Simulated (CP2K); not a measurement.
## A short convergence ladder for BaTiO3 (cubic perovskite with Ba moved off its site, which leaves P4mm; not the relaxed ferroelectric phase; 5 atoms in the cell)

```xyz
5
Lattice="4.0120 0.0000 0.0000 0.0000 4.0120 0.0000 0.0000 0.0000 4.0120" Properties=species:S:1:pos:R:3 pbc="T T T"
Ba     0.0000     0.0000     0.0500
Ti     2.0060     2.0060     2.0060
O      2.0060     0.0000     2.0060
O      0.0000     2.0060     2.0060
O      2.0060     2.0060     0.0000
```

Base method: PBE, GPW, DZVP-MOLOPT-SR-GTH basis, GTH-PBE potentials (GTH_POTENTIALS) in CP2K.

Base settings: CUTOFF = 600 Ry; REL_CUTOFF = 50 Ry; SMEAR/METHOD = FERMI_DIRAC; ELECTRONIC_TEMPERATURE = 116.05 K; KPOINTS/SCHEME = MONKHORST-PACK 2 2 2; GAMMA_CENTERED = T; XC_FUNCTIONAL = PBE; Ba/BASIS_SET = DZVP-MOLOPT-SR-GTH-q10; Ba/POTENTIAL = GTH-PBE-q10; Ti/BASIS_SET = DZVP-MOLOPT-SR-GTH-q12.

Core times come from one kind of shared machine, to one figure; runs under 30 s give none.

**The setting basis**

Level: DFT PBE, GPW, GTH-PBE potentials, from GTH_POTENTIALS in the DZVP-MOLOPT-SR-GTH row and from POTENTIAL_UZH in all others.

Moved along: Ba/BASIS_SET, Ti/BASIS_SET, O/BASIS_SET. Steps to or from the DZVP-MOLOPT-SR-GTH row also change the potential file, so they don't show the basis alone.

The second cell is the first with its lattice scaled by 0.98.

The mesh stays at the base's, so the ladder's end is converged at best in this setting alone.

The sets are ordered by size and need not be nested.

Only quantities that move along the ladder and can be compared are tabulated; the gap is left out on so coarse a mesh.

```tsv
basis (functions)	energy of the compressed cell less the first (meV/atom)	pressure (GPa)	largest difference of a force vector from the last step's (eV/Å)	core time / last (rough)
DZVP-MOLOPT-PBE-GTH-q10; DZVP-MOLOPT-PBE-GTH-q12; DZVP-MOLOPT-PBE-GTH-q6 (79)	57.92	6.15	0.037	0.4
DZVP-MOLOPT-SR-GTH-q10; DZVP-MOLOPT-SR-GTH-q12; DZVP-MOLOPT-SR-GTH-q6 (79)	53.69	5.27	0.026	0.3
TZVP-MOLOPT-PBE-GTH-q10; TZVP-MOLOPT-PBE-GTH-q12; TZVP-MOLOPT-PBE-GTH-q6 (113)	51.86	5.02	0.011	0.7
TZV2P-MOLOPT-PBE-GTH-q10; TZV2P-MOLOPT-PBE-GTH-q12; TZV2P-MOLOPT-PBE-GTH-q6 (171)	50.55	4.77	0.000	1
```

Coarsest basis (functions) that holds the forces within 0.02 eV/Å: not settled: the last two steps still differ by 0.011 eV/Å, over half the tolerance, so the ladder does not show it.

Coarsest basis (functions) that holds the energy of the compressed cell less the first within 2 meV/atom: not settled: the last two steps still differ by 1.3 meV/atom, over half the tolerance, so the ladder does not show it.

State of the pressure at the end of the ladder: still drifting one way, by 0.51 GPa over the last two steps, so the last step is no safe reference.

On the base run: the starting cell has typed, rounded lattice constants, without a prior relaxation at this level. Its lattice was rescaled by up to half a per cent. One atom was moved a little off its site on purpose. Values carry the incompleteness of an atom-centred basis. In the base run, with a pressure of about 5 GPa the cell is away from its equilibrium volume at this level. The mesh is very coarse (it stands for a supercell whose shortest vector is 8 Å): a converged loop gives no converged values here.

Left out of this page: 1 run of the series unsound by tests on forces, stress, charge or solver warnings.
